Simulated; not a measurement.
Surface energy of the (101) surface of TaAs in its 1x1 cell (cut with top plane As, bottom plane As), outermost plane spacing 1.10 Å in the ideal cut, worked from total energies, which count from the potentials' own zero.

All values below come from LDA, at the PBE geometry (plane waves to 420 eV, PAW).

Slab: 16 atoms, As8Ta8, 12.5 Å thick at the start; k 11x6x1, smearing 0.1 eV, dipole-corrected; single point; on the structure that PBE left under its start's symmetry; no spin, no spin-orbit, no U.

| quantity | value |
|---|---|
| slab, As8Ta8 | -115652.9737 eV |
| bulk cell, As2Ta2, on the slab's in-plane mesh | -28914.9810 eV |
| area of one face | 21.185 Å² |

What surface energy follows, as the mean over the slab's two faces?

the slab holds N = 4 bulk cells, so E(slab) − N·E(bulk) = 6.950 eV. Divided by 2A = 42.37 Å² this is 164.0 meV/Å², and with 1 eV/Å² = 16.02 J/m², γ = 2.63 J/m².
